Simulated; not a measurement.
A self-consistent single point of CsI (Pm-3m, 2 atoms in the cell) with the unnamed code

Level of theory: PBE, PAW files (plane waves; the unnamed code).

This input was run:

Unnamed-code input:
```yaml
# CsI
crystal:
  lattice:
    - [4.736121, 0.000000, 0.000000]
    - [0.000000, 4.736121, 0.000000]
    - [0.000000, 0.000000, 4.736121]
  atoms:
    - { symbol: Cs, position_ang: [0.000000, 0.000000, 0.000000] }
    - { symbol: I, position_ang: [2.368060, 2.368060, 2.368060] }
basis:
  ecutwfc: 30.9 Ry
kpoints:
  mp_grid:
    grid: [7, 7, 7]
    shift: [0.5, 0.5, 0.5]
hamiltonian:
  xc: pbe
  pseudopotentials:
    paw: { folder: ./paw }
    kind: paw
scf:
  occupations:
    method: fixed
output:
  forces: true
  eigenvalues: true
  stress: true
```

Output (repeated stretches shortened):

```
WARN dft: RAYON_NUM_THREADS=1 ignored (pool sized by the plan → 1); use --threads N
Pseudopotentials: kind: paw
Pseudopotential: Cs, paw, valence charge 9
Pseudopotential: I, paw, valence charge 17
Crystal: 2 atoms, lattice volume = 106.235 Å³
Basis set: ecut = 420.4159175005146 eV, 2103 PW (Γ), exchange–correlation on 64×64×64 points (8 copies of the dense FFT grid, shifted against one another)
Bands: 17, of which v1, the nominal top of the filled ones, is band 13 counted from 1 (12 counted from 0)
Symmetry: 48 space group operations
Space group: Pm-3m (ITA 221), of the structure as read, at distance tolerance 4.7e-5 Å
k-points: 20 of 343
Initial density: superposition of atomic densities (chi_scale 0.1, normalization cell, long waves kept (reshape's long-wave potential 0.00 eV rms))
Initial wavefunctions: pseudopotential atomic-orbital guess
Eigensolver: davidson
Functional: x = pbe(κ = 0.804, μ = 0.2195149727645171), c = pbe(β = 0.06672455060314922)
SCF iter   1: F=—  HF=-13188.132753 eV  |F-HF|=—  |Δ(HF+E_count)|=         —  Δρ=3.40e-2  dr2=3.03e0  ethr=3.10e-3  ⟨swp⟩=4.6  Hψ=1580  notcnv=0  defer=29
all-band conjugate gradients solve this SCF's bands
preconditioner: auto → Resta (q_TF=auto, 2.158 Å⁻¹)
SCF iter   2: F=—  HF=-13187.078849 eV  |F-HF|=—  |Δ(HF+E_count)|=    1.05e0  Δρ=1.10e-2  dr2=2.98e-1  ethr=3.10e-3  ⟨swp⟩=3.0  Hψ=933  notcnv=0  defer=24
SCF iter   3: F=—  HF=-13186.986415 eV  |F-HF|=—  |Δ(HF+E_count)|=   9.24e-2  Δρ=3.36e-3  dr2=2.04e-2  ethr=1.15e-3  ⟨swp⟩=3.4  Hψ=565  notcnv=0  defer=34
SCF iter   4: F=—  HF=-13186.994451 eV  |F-HF|=—  |Δ(HF+E_count)|=   8.04e-3  Δρ=1.08e-3  dr2=2.15e-3  ethr=7.85e-5  ⟨swp⟩=3.0  Hψ=656  notcnv=0  defer=36
SCF iter   5: F=—  HF=-13186.995043 eV  |F-HF|=—  |Δ(HF+E_count)|=   5.92e-4  Δρ=1.98e-4  dr2=5.71e-5  ethr=8.27e-6  ⟨swp⟩=3.0  Hψ=632  notcnv=0  defer=35
SCF iter   6: F=—  HF=-13186.995171 eV  |F-HF|=—  |Δ(HF+E_count)|=   1.29e-4  Δρ=5.65e-5  dr2=1.83e-6  ethr=2.20e-7  ⟨swp⟩=2.0  Hψ=645  notcnv=0  defer=35
SCF iter   7: F=—  HF=-13186.995172 eV  |F-HF|=—  |Δ(HF+E_count)|=   1.01e-6  Δρ=7.16e-6  dr2=1.05e-7  ethr=7.02e-9  ⟨swp⟩=2.0  Hψ=600  notcnv=0  defer=35
SCF iter   8: F=-13186.995173 eV  HF=-13186.995173 eV  |F-HF|=4.70e-9  |Δ(HF+E_count)|=   1.60e-7  Δρ=2.38e-6  dr2=3.72e-9  ethr=3.85e-10  ⟨swp⟩=10.8  Hψ=2144  notcnv=0
SCF 1 converged in 8 iterations: F = -13186.995173 eV  dr2 = 3.72e-9
SCF converged after 8 iterations
Free energy (F): -13186.995173 eV
Harris-Foulkes:  -13186.995173 eV  (|F-HF|=4.70e-9)
Internal energy: -13186.995173 eV  (E = F + TS)
E sigma→0 (E₀):  -13186.995173 eV
Fermi energy:    3.030695 eV
--- Per-component energies (eV) ---
  E_band       = -456.850326
  E_kinetic    = 302.691509
  E_local      = -2741.628823  (includes V_loc(G=0)·N_el)
  E_nonlocal   = 138.787977
  E_hartree    = 1214.838993
  E_xc         = -287.711207
  E_vxc        = -248.963534  (∫ρ·V_xc dr)
  E_paw        = -9845.027284  (= ΣΔE_a)
  E_vpaw       = -337.413961  (= ΣTr[D̂ρ^β])
  E_aug_tail   = -0.002505  (compensation charges beyond the density's cutoff)
  E_ewald      = -1968.943831
  E_smearing   = -0.000000  (= −TS)
  E_closure    = -0.000000  (closes the sum)
  Σ components = -13186.995173   (vs F -13186.995173, Δ=0.00e0)
--- Forces (eV/Å), atoms counted from 1 ---
  atom   1  Cs    -0.00000000    -0.00000000     0.00000000
  atom   2  I      0.00000000     0.00000000     0.00000000
  max |Σ_I F_I| component: 4.14e-30 eV/Å
--- Stress (GPa, compression-positive) ---
       -0.392970       0.000000       0.000000
        0.000000      -0.392970       0.000000
       -0.000000       0.000000      -0.392970
  P = ⅓ Tr σ = -0.3930 GPa (-3.930 kbar)
  The stress holds the Pulay correction. Without it, at fixed plane waves, as pw.x and ABINIT print it: P = -0.3966 GPa
--- Band table (eV; the first three rows and the last of 20) ---
  k-point 0: bands = ["-39.7149", "-39.7149", "-39.7149", "-39.7139", "-39.7139", "-17.4322", "-7.3990", "-4.1580", "-4.1580", "-4.1361", "2.8512", "2.9504", "2.9504", "6.9704", "7.6073", "7.6073", "10.4888"]
  k-point 1: bands = ["-39.7149", "-39.7149", "-39.7149", "-39.7139", "-39.7138", "-17.4273", "-7.3935", "-4.2079", "-4.1439", "-4.1283", "2.4460", "2.9175", "2.9195", "7.5951", "7.8057", "8.2637", "10.2821"]
  k-point 2: bands = ["-39.7149", "-39.7149", "-39.7149", "-39.7139", "-39.7138", "-17.4210", "-7.3877", "-4.2596", "-4.1261", "-4.1243", "2.0111", "2.8796", "2.9136", "8.1461", "8.4392", "9.0987", "10.1360"]
  k-point 19: bands = ["-39.7149", "-39.7149", "-39.7149", "-39.7137", "-39.7137", "-17.3929", "-7.2007", "-4.3317", "-4.3317", "-4.3317", "2.0436", "2.0436", "2.0436", "9.9504", "9.9504", "9.9504", "10.4829"]
```

The run converged in 8 iterations.

The starting cell comes from a database of computed structures (which also holds hypothetical and non-ambient phases and stackings), without a prior relaxation at this level. Its lattice was rescaled by a random factor within 2.5 % of one. Spin-orbit coupling is off. The unnamed code's pressure includes its estimate of the finite-basis (Pulay) stress. The shifted mesh does not hold Γ, so a gap read on it misses any band edge there.
